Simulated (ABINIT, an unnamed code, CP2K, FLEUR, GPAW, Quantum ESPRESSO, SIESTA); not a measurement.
KZnF3 (Pm-3m, 5 atoms in the cell) computed with different codes at matched settings

Self-consistent single point, at a second geometry (lattice scaled by 0.98). First geometry:

```yaml
crystal:
  lattice:
    - [3.99370, 0.00000, 0.00000]
    - [0.00000, 3.99370, 0.00000]
    - [0.00000, 0.00000, 3.99370]
  atoms:
    - { symbol: K, position: [0.00000, 0.00000, 0.00000] }
    - { symbol: Zn, position: [0.50000, 0.50000, 0.50000] }
    - { symbol: F, position: [0.50000, 0.00000, 0.50000] }
    - { symbol: F, position: [0.00000, 0.50000, 0.50000] }
    - { symbol: F, position: [0.50000, 0.50000, 0.00000] }
```

Shared settings, as the unnamed code writes them: kpoints.mp_grid.grid = 4 4 4; scf.occupations.method = fermi_dirac; scf.occupations.width = 0.0007 Ry. Potentials and cutoffs stand in the table.

```csv
code,model,ΔF from the first geometry (meV/atom),pressure (GPa),gap on the mesh (eV),cutoff
ABINIT,"PBE, PAW (JTH v2.0 PBE PAW)",57.3,15.38,4.109,30 Ha
CP2K,"PBE, GPW, DZVP-MOLOPT-SR-GTH basis, GTH-PBE potentials (GTH_POTENTIALS)",61.7,17.21,4.194,grid 600 Ry
unnamed code,"PBE, default PAW files",57.4,15.51,4.147,default
Quantum ESPRESSO,"PBE, SSSP 1.1.2 efficiency (PBE) pseudopotentials",58.5,16.16,4.143,50 Ry
SIESTA,"GGA PBE, numerical atomic orbitals TZP, PseudoDojo PBE standard norm-conserving potentials (rewritten from UPF to PSML)",40.9,12.77,4.544,grid 350 Ry
FLEUR,"PBE, all-electron FLAPW (FLEUR), scalar-relativistic valence",50.3,–,4.204,Kmax 4.8 1/bohr
GPAW,"PBE, GPAW PAW datasets PBE (gpaw-data 1.0.1)",57.9,–,4.091,900 eV
```

For ABINIT the energy change implies a higher mean pressure than the pressures printed at the two geometries do: a sign of finite-basis (Pulay) stress, which the unnamed code's pressure in the table carries too.

A dash marks a value that a program does not give, or that is left out as unsure.

Gaps are read on the mesh.

The spread over the programs that give each value: ΔF from the first geometry within 20.8 meV/atom; pressure within 4.44 GPa; gap on the mesh within 0.453 eV.

CP2K and SIESTA use small atom-centred bases, whose incompleteness enters pressures, forces and empty levels differently from a plane-wave cutoff. FLEUR treats all electrons, but the usual bases taken here (sphere radii, linearisation, local orbitals, empty states) were not tested for convergence, so the values are no reference for the others. The unnamed code's pressure is given at a fixed set of plane waves, as the other plane-wave codes print theirs; with its correction for the finite basis it is 16.20 GPa (the shift of 0.69 GPa shows how far the cutoff is from converged). The pressure of GPAW is left out: its cutoff lies under the one at which its stress was checked. In the pressure, CP2K (by 1.71) and SIESTA (by 2.74) lie more than 1 GPa from the median of the plane-wave programs. In the gap, SIESTA (by 0.418) lies more than 0.12 eV from the median of the plane-wave programs.

The starting cell has typed, rounded lattice constants, without a prior relaxation at this level. Its lattice was rescaled by a random factor within 2.5 % of one. For this run, on top of that: lattice scaled by 0.98.

Left out of this page: Elk (not drawn, or without a comparable value).

Keys are those of the unnamed code.
